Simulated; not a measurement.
Unnamed-code run on C3N4 (P-43m, 7 atoms in the cell): self-consistent single point.

Level of theory: LDA (PW92), PAW files made with PBE (plane waves; the unnamed code).

```yaml
crystal:
  lattice:
    - [3.45676, 0.00000, 0.00000]
    - [0.00000, 3.45676, 0.00000]
    - [0.00000, 0.00000, 3.45676]
  atoms:
    - { symbol: C, position: [0.00000, 0.00000, 0.50000] }
    - { symbol: C, position: [0.50000, 0.00000, 0.00000] }
    - { symbol: C, position: [0.00000, 0.50000, 0.00000] }
    - { symbol: N, position: [0.24569, 0.24569, 0.75431] }
    - { symbol: N, position: [0.24569, 0.75431, 0.24569] }
    - { symbol: N, position: [0.75431, 0.75431, 0.75431] }
    - { symbol: N, position: [0.75431, 0.24569, 0.24569] }
```

Reference input (self-consistent single point, DFT, PBEsol, plane waves, PAW files made with PBE): kpoints.mp_grid.grid = 10 10 10; hamiltonian.xc = pbesol; hamiltonian.pseudopotentials = {kind: paw} (the program's default PAW files); scf.occupations.method = fixed. This run's input differs from it in these lines:

Unnamed-code input:
```diff
@@ -16,3 +16,3 @@
 hamiltonian:
-  xc: pbesol
+  xc: lda
   pseudopotentials: { paw: { folder: ./paw }, kind: paw }
```

Output, abridged:

```
SCF iter   1: F=—  HF=-2223.659076 eV  |F-HF|=—  |Δ(HF+E_count)|=         —  Δρ=1.62e-1  dr2=6.69e0  ethr=3.10e-3  ⟨swp⟩=5.3  Hψ=4966  notcnv=0  defer=248
all-band conjugate gradients solve this SCF's bands
preconditioner: auto → Resta (q_TF=auto, 2.615 Å⁻¹)
SCF iter   2: F=—  HF=-2221.644136 eV  |F-HF|=—  |Δ(HF+E_count)|=    2.01e0  Δρ=7.28e-2  dr2=1.05e0  ethr=3.10e-3  ⟨swp⟩=2.0  Hψ=2799  notcnv=0  defer=156
   [... lines left out ...]
SCF iter   4: F=—  HF=-2221.259004 eV  |F-HF|=—  |Δ(HF+E_count)|=   4.09e-2  Δρ=4.04e-3  dr2=3.44e-3  ethr=4.04e-4  ⟨swp⟩=2.8  Hψ=2084  notcnv=0  defer=273
SCF iter   5: F=—  HF=-2221.258956 eV  |F-HF|=—  |Δ(HF+E_count)|=   4.85e-5  Δρ=4.79e-4  dr2=5.82e-5  ethr=1.08e-5  ⟨swp⟩=2.6  Hψ=1847  notcnv=0  defer=274
SCF iter   6: F=—  HF=-2221.258964 eV  |F-HF|=—  |Δ(HF+E_count)|=   8.84e-6  Δρ=8.66e-5  dr2=1.86e-6  ethr=1.82e-7  ⟨swp⟩=2.6  Hψ=2200  notcnv=0  defer=222
SCF iter   7: F=-2221.258964 eV  HF=-2221.258964 eV  |F-HF|=4.48e-9  |Δ(HF+E_count)|=   3.37e-7  Δρ=9.71e-6  dr2=2.36e-8  ethr=3.13e-10  ⟨swp⟩=11.8  Hψ=7369  notcnv=0
SCF 1 converged in 7 iterations: F = -2221.258964 eV  dr2 = 2.36e-8
Free energy (F): -2221.258964 eV
Internal energy: -2221.258964 eV  (E = F + TS)
E sigma→0 (E₀):  -2221.258964 eV
Fermi energy:    12.731253 eV
--- Forces (eV/Å), atoms counted from 1 ---
  atom   1  C     -0.00000000     0.00000000    -0.00000000
  atom   2  C     -0.00000000    -0.00000000     0.00000000
  atom   3  C     -0.00000000     0.00000000     0.00000000
  atom   4  N     -0.21391892    -0.21391892     0.21391892
  atom   5  N     -0.21391892     0.21391892    -0.21391892
  atom   6  N      0.21391892     0.21391892     0.21391892
  atom   7  N      0.21391892    -0.21391892    -0.21391892
--- Stress (GPa, compression-positive) ---
      -18.357531       0.000000       0.000000
        0.000000     -18.357531      -0.000000
        0.000000      -0.000000     -18.357531
  P = ⅓ Tr σ = -18.3575 GPa (-183.575 kbar)
  The stress holds the Pulay correction. Without it, at fixed plane waves, as pw.x and ABINIT print it: P = -19.3464 GPa
```

The run converged in 7 iterations. Against the reference run the pressure goes from -9.45 to -18.36 GPa, the largest force goes from 0.067 to 0.371 eV/Å and the gap on the mesh goes from 2.383 to 2.398 eV.

The starting cell comes from a database of computed structures (which also holds hypothetical and non-ambient phases and stackings), without a prior relaxation at this level. With a pressure of about -18 GPa the cell is away from its equilibrium volume at this level. The unnamed code's pressure includes its estimate of the finite-basis (Pulay) stress. Without the estimate this run gives -19.35 GPa.
